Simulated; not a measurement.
CO on the 1x1 (0001) surface of hexagonal WC (cut with top plane W), one in a 2x2 cell, energies for each (29.6 Å²). Energies are against CO(g), without zero-point or thermal terms; each row is named by its start. CO stands upright at every site and symmetry kept it so; tilted CO was not tried.

These are PBE (plane waves to 420 eV, PAW) values and carry that method's errors.

**Question.** Which site binds most strongly?
A. hollow W-W-W
B. over C at depth 1.4 Å
C. top W

**Answer.** C, top W. Adsorption energies: top W -1.78 eV; over C at depth 1.4 Å -1.55 eV; hollow W-W-W -1.32 eV.
